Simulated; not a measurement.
Output of an unnamed-code run (abridged):

```
WARN basis.ecutwfc = 420 eV, the default
WARN dft: RAYON_NUM_THREADS=1 ignored (pool sized by the plan → 1); use --threads N
Pseudopotentials: kind: paw
Pseudopotential: Te, paw, valence charge 16
Pseudopotential: Pt, paw, valence charge 18
Crystal: 18 atoms, lattice volume = 1061.039 Å³
Basis set: ecut = 420 eV, 20737 PW (Γ), exchange–correlation on 96×90×360 points (8 copies of the dense FFT grid, shifted against one another)
Bands: 180, of which v1, the nominal top of the filled ones, is band 150 counted from 1 (149 counted from 0)
Symmetry: 1 space group operations
Space group: P1 (ITA 1), of the structure as read, at distance tolerance 1.0e-4 Å
k-points: 5 of 9 (time reversal used)
Initial density: superposition of atomic densities (neutral atoms: chi_scale 0, normalization atom)
Initial wavefunctions: pseudopotential atomic-orbital guess
Eigensolver: davidson
Functional: x = pbe(κ = 0.804, μ = 0.2195149727645171), c = pbe(β = 0.06672455060314922)
SCF iter   1: F=—  HF=-158913.558298 eV  |F-HF|=—  |Δ(HF+E_count)|=         —  Δρ=3.29e-2  dr2=1.93e1  ethr=3.10e-3  ⟨swp⟩=8.2  Hψ=3738  notcnv=0  defer=51
all-band conjugate gradients solve this SCF's bands
preconditioner: auto → LDOS
SCF iter   2: F=—  HF=-158913.437829 eV  |F-HF|=—  |Δ(HF+E_count)|=   1.20e-1  Δρ=2.62e-2  dr2=1.13e1  ethr=3.10e-3  ⟨swp⟩=3.0  Hψ=1954  notcnv=0  defer=57
SCF iter   3: F=—  HF=-158911.373296 eV  |F-HF|=—  |Δ(HF+E_count)|=    2.06e0  Δρ=4.40e-3  dr2=4.98e-1  ethr=3.10e-3  ⟨swp⟩=3.0  Hψ=1748  notcnv=0  defer=57
SCF iter   4: F=—  HF=-158911.326016 eV  |F-HF|=—  |Δ(HF+E_count)|=   4.73e-2  Δρ=1.14e-3  dr2=2.40e-2  ethr=1.66e-4  ⟨swp⟩=2.0  Hψ=1799  notcnv=0  defer=58
SCF iter   5: F=—  HF=-158911.323184 eV  |F-HF|=—  |Δ(HF+E_count)|=   2.83e-3  Δρ=3.14e-4  dr2=1.37e-3  ethr=7.99e-6  ⟨swp⟩=2.0  Hψ=1553  notcnv=0  defer=58
SCF iter   6: F=—  HF=-158911.323498 eV  |F-HF|=—  |Δ(HF+E_count)|=   3.14e-4  Δρ=1.12e-4  dr2=2.06e-4  ethr=4.57e-7  ⟨swp⟩=2.4  Hψ=1558  notcnv=0  defer=58
SCF iter   7: F=—  HF=-158911.323606 eV  |F-HF|=—  |Δ(HF+E_count)|=   1.08e-4  Δρ=4.16e-5  dr2=3.61e-5  ethr=6.87e-8  ⟨swp⟩=2.0  Hψ=1342  notcnv=0  defer=58
SCF iter   8: F=—  HF=-158911.323264 eV  |F-HF|=—  |Δ(HF+E_count)|=   3.41e-4  Δρ=1.17e-5  dr2=1.82e-6  ethr=1.20e-8  ⟨swp⟩=2.0  Hψ=1345  notcnv=0  defer=58
SCF iter   9: F=—  HF=-158911.323266 eV  |F-HF|=—  |Δ(HF+E_count)|=   1.58e-6  Δρ=4.50e-6  dr2=3.60e-7  ethr=6.06e-10  ⟨swp⟩=3.6  Hψ=1912  notcnv=0  defer=58
SCF iter  10: F=-158911.323266 eV  HF=-158911.323266 eV  |F-HF|=6.82e-8  |Δ(HF+E_count)|=   4.04e-7  Δρ=1.36e-6  dr2=2.37e-8  ethr=3.33e-11  ⟨swp⟩=18.6  Hψ=5471  notcnv=0
SCF 1 converged in 10 iterations: F = -158911.323266 eV  dr2 = 2.37e-8
SCF converged after 10 iterations
Free energy (F): -158911.323266 eV
Harris-Foulkes:  -158911.323266 eV  (|F-HF|=6.82e-8)
Internal energy: -158910.984914 eV  (E = F + TS)
E sigma→0 (E₀):  -158911.154090 eV
Entropy (-TS):   -0.338352 eV (-18.797 meV/atom)
Fermi energy:    2.753597 eV
--- Per-component energies (eV) ---
  E_band       = -7370.743870
  E_kinetic    = 5650.869091
  E_local      = -338283.205672  (includes V_loc(G=0)·N_el)
  E_nonlocal   = 2004.036148
  E_hartree    = 166374.075074
  E_xc         = -2863.330925
  E_vxc        = -2850.226610  (∫ρ·V_xc dr)
  E_paw        = -112948.711698  (= ΣΔE_a)
  E_vpaw       = -6640.371443  (= ΣTr[D̂ρ^β])
  E_aug_tail   = 0.007606  (compensation charges beyond the density's cutoff)
  E_ewald      = 121155.275461
  E_smearing   = -0.338352  (= −TS)
  E_closure    = -0.000000  (closes the sum)
  Σ components = -158911.323266   (vs F -158911.323266, Δ=0.00e0)
--- Forces (eV/Å), atoms counted from 1 ---
  atom   1  Te     0.36601402    -0.27537378    -0.31622205
  atom   2  Te    -0.26380444    -0.29268904     0.56346995
  atom   3  Te     0.06343364    -0.39340492    -0.88151154
  atom   4  Te     0.15189213     0.35511706    -0.59161950
  atom   5  Te     0.01854370    -0.61138527    -0.23867003
  atom   6  Te    -0.07657215     0.49118670     0.28771582
  atom   7  Te    -0.06547804    -0.65109922    -0.58706351
  atom   8  Te    -0.08463184     0.48252517     0.03160561
  atom   9  Te    -0.29048040    -0.23551786     1.02644266
  atom  10  Te    -0.06839875     0.42203142     0.62520887
  atom  11  Te    -0.32013276     0.30543771     0.30036635
  atom  12  Te    -0.07393320     0.36329351     0.78517963
  atom  13  Pt     0.05751067     0.54340429     0.10526534
  atom  14  Pt    -0.18467950     0.07094884     0.03756269
  atom  15  Pt     0.06184931     0.05410688    -0.00558458
  atom  16  Pt     0.18785296    -0.07498524     0.26075400
  atom  17  Pt    -0.09685833    -0.41430956     0.08992645
  atom  18  Pt     0.61789766    -0.13928249    -1.49285252
  max |Σ_I F_I| component: 2.64e-5 eV/Å
--- Stress (GPa, compression-positive) ---
        1.005690       0.022912      -0.052628
        0.022912       0.422264       0.000572
       -0.052628       0.000572       0.456032
  P = ⅓ Tr σ = 0.6280 GPa (6.280 kbar)
  The stress holds the Pulay correction. Without it, at fixed plane waves, as pw.x and ABINIT print it: P = 0.6094 GPa
--- Band table (eV; the first three rows and the last of 5) ---
  k-point 0: bands = ["-96.4590", "-96.3667", "-96.3341", "-95.8473", "-95.7022", "-95.0282", "-50.6652", "-50.6523", "-50.5899", "-50.5530", "-50.5512", "-50.5451", "-50.5239", "-50.4564", "-50.4231", "-50.1738", "-50.0809", "-49.9879", "-49.9130", [...]
  k-point 1: bands = ["-96.4590", "-96.3667", "-96.3341", "-95.8473", "-95.7022", "-95.0282", "-50.6652", "-50.6523", "-50.5899", "-50.5530", "-50.5512", "-50.5451", "-50.5239", "-50.4564", "-50.4231", "-50.1738", "-50.0809", "-49.9879", "-49.9130", [...]
  k-point 2: bands = ["-96.4590", "-96.3667", "-96.3341", "-95.8473", "-95.7022", "-95.0282", "-50.6652", "-50.6523", "-50.5899", "-50.5530", "-50.5512", "-50.5451", "-50.5239", "-50.4564", "-50.4231", "-50.1738", "-50.0809", "-49.9879", "-49.9130", [...]
  k-point 4: bands = ["-96.4590", "-96.3667", "-96.3341", "-95.8473", "-95.7022", "-95.0282", "-50.6652", "-50.6523", "-50.5899", "-50.5530", "-50.5512", "-50.5451", "-50.5239", "-50.4564", "-50.4231", "-50.1738", "-50.0809", "-49.9879", "-49.9130", [...]
```

The structure:

```xyz
18
Lattice="6.8785 0.0000 0.0000 3.4392 5.7310 0.0000 0.0000 0.0000 26.9160" Properties=species:S:1:pos:R:3 pbc="T T T"
Te     2.7213     4.3832     8.9524
Te     5.0141     1.8530     8.0000
Te     6.1605     3.6952    10.8505
Te     1.5748     1.1650     9.8982
Te     2.7213     3.0072    12.7486
Te     5.0141     0.4771    11.7963
Te     6.1605     2.3192    14.6468
Te     5.0141     5.5200    13.6945
Te     2.7213     1.6313    16.5449
Te     8.4533     4.8321    15.5926
Te     6.1605     0.9433    18.4431
Te     5.0141     4.1441    17.4908
Pt     7.3069     5.6396     9.4253
Pt     3.8677     4.9516    11.3234
Pt     7.3069     4.2636    13.2216
Pt     3.8677     3.5757    15.1197
Pt     7.3069     2.8877    17.0178
Pt     3.8677     2.1997    18.9160
```

### Question
Write an input that gives this output.

### Answer
Other spellings and defaults could give the same log, and not every line can be read from it. The input that was run (DFT, PBE, plane waves, PAW files):

Unnamed-code input:
```yaml
crystal:
  lattice:
    - [6.87847900, 0.00000000, 0.00000000]
    - [3.43924000, 5.73097600, 0.00000000]
    - [0.00000000, 0.00000000, 26.91600000]
  atoms:
    - { symbol: Te, position: [0.01320700, 0.76482300, 0.33260500] }
    - { symbol: Te, position: [0.56728600, 0.32333200, 0.29722100] }
    - { symbol: Te, position: [0.57323000, 0.64477700, 0.40312500] }
    - { symbol: Te, position: [0.12730800, 0.20328600, 0.36774400] }
    - { symbol: Te, position: [0.13325300, 0.52473200, 0.47364400] }
    - { symbol: Te, position: [0.68733100, 0.08324100, 0.43826300] }
    - { symbol: Te, position: [0.69327500, 0.40468600, 0.54416700] }
    - { symbol: Te, position: [0.24735400, 0.96319500, 0.50878700] }
    - { symbol: Te, position: [0.25329800, 0.28464000, 0.61468600] }
    - { symbol: Te, position: [0.80737700, 0.84315000, 0.57930600] }
    - { symbol: Te, position: [0.81332100, 0.16459500, 0.68521000] }
    - { symbol: Te, position: [0.36740000, 0.72310400, 0.64982900] }
    - { symbol: Pt, position: [0.57025800, 0.98405500, 0.35017500] }
    - { symbol: Pt, position: [0.13028000, 0.86400900, 0.42069400] }
    - { symbol: Pt, position: [0.69030300, 0.74396300, 0.49121700] }
    - { symbol: Pt, position: [0.25032600, 0.62391800, 0.56173700] }
    - { symbol: Pt, position: [0.81034900, 0.50387200, 0.63225600] }
    - { symbol: Pt, position: [0.37037200, 0.38382700, 0.70277900] }
kpoints:
  mp_grid: { grid: [3, 3, 1] }
hamiltonian:
  xc: pbe
  pseudopotentials: { paw: { folder: ./paw }, kind: paw }
scf:
  occupations: { method: fermi_dirac, width: 0.1 }
output:
  forces: true
  eigenvalues: true
  stress: true
```

The starting cell comes from a database of computed structures (which also holds hypothetical and non-ambient phases and stackings), without a prior relaxation at this level. The slab is cut from that crystal, and its faces are unrelaxed. Its lattice was rescaled in the plane by a random factor within 2.5 % of one. Spin-orbit coupling is off. Spin polarisation is off. The two faces of this cut differ, and no dipole correction was used. Forces in this geometry exceed 1 eV/Å.

The unnamed code is a program for electronic structure.
